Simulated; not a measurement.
1T (CdI2-type) PtTe₂: LDA at its full settings (plane-wave cutoff 520 eV, 18×18×12 k mesh (along the axes of the cell as run), Fermi–Dirac smearing 0.05 eV, scalar-relativistic PAW data made under PBE) and at cheaper ones, in a cell of 3 atoms with Γ-centred meshes.

```json
[
 {"level and setting": "LDA", "lattice constant a (Å)": "4.019", "c axis length (Å)": "5.094", "bulk modulus B0 (GPa)": "66.3"},
 {"level and setting": "LDA (Γ point alone)", "lattice constant a (Å)": "6.124", "c axis length (Å)": "2.151", "bulk modulus B0 (GPa)": "59.4"},
 {"level and setting": "LDA (4×4×4 k mesh)", "lattice constant a (Å)": "4.030", "c axis length (Å)": "5.131", "bulk modulus B0 (GPa)": "60.6"}
]
```

Largest shifts from the full settings: lattice constant a +52 % (LDA (Γ point alone)), against a difference of -0.17 % of the full result from the reference 4.026 Å (measured, temperature not stated, no zero-point or thermal correction; as tabulated in Pelayo et al. (2023), arXiv:2312.15371); lattice parameter c -58 % (LDA (Γ point alone)), against a difference of -2.43 % of the full result from the reference 5.221 Å (measured, temperature not stated, not corrected to a static lattice; as tabulated in Pelayo et al. (2023), arXiv:2312.15371); bulk modulus -10.4 % (LDA (Γ point alone)). With the Γ point alone the cell collapses along c into an unphysical structure without separate layers, so its bulk modulus isn't that of 1T PtTe₂, and its nearness to the full result means nothing.

The full settings aren't shown to be converged themselves.

Caveats: LDA has no dispersion term either, though it tends to give short spacings of layers, chains or molecules (LDA, LDA (Γ point alone), LDA (4×4×4 k mesh)). The program's density-functional and Hartree–Fock values are scalar-relativistic unless marked +SOC, with PAW data made under PBE.

Run with cheap settings on purpose, which may leave them unconverged: LDA (4×4×4 k mesh), LDA (Γ point alone).

The program is a first-principles code.
